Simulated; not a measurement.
The parent structure is LaOF (space group P4/nmm, No. 129; a = 4.040 Å, c = 5.778 Å; a cell from a computed database, its experimental status unchecked). Axes: x, y, z lie along a, b, c of the conventional cell.

One thing is altered: tensile biaxial strain of 0.87 % in the plane normal to [001], as in epitaxy on a mismatched substrate; the out-of-plane cell vector and the atoms relax.

Levels (PAW): PBEsol (420 eV, no spin-orbit coupling); r2SCAN (500 eV, no SOC); HSE06 (420 eV, scalar-relativistic without spin-orbit coupling).

One geometry, relaxed with PBEsol, under each level:

```json
[
 {"level": "PBEsol", "band gap": "4.61 eV", "lowest conduction level above the VBM at special points": "A 4.61 eV; M 4.76 eV; X 4.87 eV; Γ 4.90 eV", "pressure": "-1.33 GPa"},
 {"level": "r2SCAN", "band gap": "5.11 eV", "lowest conduction level above the VBM at special points": "A 5.12 eV; M 5.22 eV; X 5.41 eV; Γ 5.50 eV", "pressure": "1.88 GPa"},
 {"level": "HSE06", "band gap": "6.40 eV", "lowest conduction level above the VBM at special points": "A 6.52 eV; M 6.40 eV; X 6.78 eV; Γ 6.60 eV", "pressure": "–"}
]
```

Single points use the geometry relaxed with PBEsol. Their cutoffs differ, which shifts pressures a little. The hybrid gap comes from the SCF mesh plus the semilocal run's edge points and a few special points and is an upper bound. Whether these cells are dynamically stable was not tested.
